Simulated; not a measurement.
Band offset of BaTiO3/SrSnO3 (001) on SrTiO3 by the potential line-up, from a (001) superlattice of 4 unit cells of BaTiO3 and 4 of SrSnO3 (both in the cubic perovskite type), in-plane lattice that of SrTiO3; the last plane of SrSnO3 is replaced by that of BaTiO3, so both interfaces are alike; the cell holds Ba4O24Ti5Sr4Sn3 (BaTiO3 and SrSnO3 held in this type, which need not be the stable form; untilted and non-polar, as the cell's symmetry holds it, where a distortion can lie lower). Offsets are the edge of SrSnO3 less that of BaTiO3.

Values marked by level come from PBE (plane waves to 420 eV, PAW); HSE06 (plane waves to 420 eV, PAW). Geometries and values that name no level are of the first. Spin–orbit coupling is left out; the runs are not spin-polarised. Its k-point mesh 6×6×1, Fermi–Dirac width 0.01 eV. HSE06 ran on meshes of its own (5×5×5); its edges and gaps are taken over the mesh and over extra points off it, mostly where PBE has its edges.

| quantity (eV) | BaTiO3 | SrSnO3 |
|---|---|---|
| valence edge over the bulk's mean potential (HSE06) | 3.808 | 3.415 |
| conduction edge over the same (HSE06) | 6.978 | 6.918 |

In the superlattice the mean electrostatic potential energy in SrSnO3 lies +0.054 eV against that in BaTiO3 (PBE).

Work out the offsets.

Valence: 3.415 − (3.808) + (+0.054) = -0.34 eV. Conduction: 6.918 − (6.978) + (+0.054) = -0.01 eV.
